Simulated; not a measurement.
Band offsets of NaI less SrTe at a (110) junction, both in the rock salt type on the lattice of NaI, plain interfaces, from a 7/7 superlattice relaxed at PBE. r2SCAN ran on that same geometry; HSE06 ran only on the bulk cells of the two materials, as PBE relaxed them on this lattice, and takes the line-up across the junction from PBE.

Levels used, each named beside its values: PBE (plane waves to 420 eV, PAW); r2SCAN (plane waves to 500 eV, PAW); HSE06 (plane waves to 420 eV, PAW). Geometries and values that name no level are of the first. No spin–orbit coupling; with elements this heavy it can move edges by tenths of an eV. Its k-point mesh 5×4×1, Fermi–Dirac width 0.01 eV. HSE06 ran on meshes of its own (4×3×4); its edges and gaps are taken over the mesh and over extra points off it, mostly where PBE has its edges.

| level | valence offset (eV) | conduction offset (eV) | alignment |
|---|---|---|---|
| PBE | -1.55 | +0.46 | type I |
| r2SCAN | -1.63 | +0.76 | type I |
| HSE06 edges, PBE line-up | ___ | ___ | ___ |

**Question.** Fill in the missing entries.

**Answer.** 
- HSE06 edges, PBE line-up, valence offset (eV): -1.76
- HSE06 edges, PBE line-up, conduction offset (eV): +0.56
- HSE06 edges, PBE line-up, alignment: type I

Against the last row, PBE's valence offset differs by +0.21 eV and its conduction offset by -0.10 eV (PBE less that row).
